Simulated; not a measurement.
Base system: P in the black-P type structure (space group Cmce, No. 64; a = 3.3499 Å, b = 9.8982 Å, c = 3.8267 Å).

Method: PBEsol-D3(BJ)/PAW, no spin-orbit coupling.

One change was made to it. Results:

```tsv
quantity	base	after
volume per atom	15.86 Å³	10.27 Å³
space group	Cmce (No. 64)	Fmmm (No. 69)
band gap	zero	zero
```

Question: Which of these changes matches the shifts?
(A) P = −1 GPa
(B) P = 9 GPa
(C) P = 60 GPa
(D) P = 4.2 GPa
(E) P = 1.8 GPa

Answer: C, P = 60 GPa. For comparison, the volume per atom in the other runs: P = −1 GPa gives 16.33 Å³; P = 1.8 GPa gives 15.24 Å³; P = 9 GPa gives 13.74 Å³; P = 4.2 GPa gives 14.60 Å³.

Symmetry could rise along the compression but not fall: the atoms' offset along c went to zero, which turned Cmce into Fmmm and each puckered layer into two flat nets joined by bonds along b, and the 60 GPa run started from such a cell. Stability was not tested. Real black phosphorus transforms to other structures (A7, then simple cubic) well below 60 GPa, so the Fmmm cell is hypothetical. The zero gap of the base is this functional's result, in a relaxed cell that is clearly smaller than the measured one, mostly along c and b; measured black phosphorus is a narrow-gap semiconductor at ambient pressure.
